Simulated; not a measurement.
Consider SiC in the zinc blende structure (space group F-43m, No. 216).

```yaml
crystal:
  lattice:
    - [0.00000, 2.17843, 2.17843]
    - [2.17843, 0.00000, 2.17843]
    - [2.17843, 2.17843, 0.00000]
  atoms:
    - { symbol: Si, position: [0.00000, 0.00000, 0.00000] }
    - { symbol: C, position: [0.25000, 0.25000, 0.25000] }
```

Cartesian axes are those of the cell as printed.

Computed with an electronic-structure code, PBEsol, PAW, cutoff 420 eV, no spin-orbit coupling.

For the base:

| Property | Result |
|---|---|
| Valence-band top at Γ | 0.00, 0.00, 0.00 eV |
| Valley order | X along ⟨100⟩ 1.24 eV |

One thing is altered: a pure shear with ε_xy = ε_yx = 0.0171; the atoms relax in the strained cell.

Q: Estimate the effect on the valence-band top at Γ, energy relative to the base, valley order and stress.

A: The valence-band top at Γ (three highest levels, from the VBM) changes from 0.00, 0.00, 0.00 eV to 0.00, -0.19, -0.34 eV; the energy grows by 9.2 meV/atom; the valley order (the lowest conduction-band minima on the path, energy above the VBM, named in the base's zone) goes from X along ⟨100⟩ 1.24 eV to X along [001] 1.01 eV; X along [010] 1.06 eV; the stress (xx, yy, zz, yz, xz, xy; compression positive) amounts to (0.24, 0.24, -0.03, 0.00, 0.00, -8.32) GPa.

The levels and masses belong to the bands next to the band gap. No phonon test of stability was made.
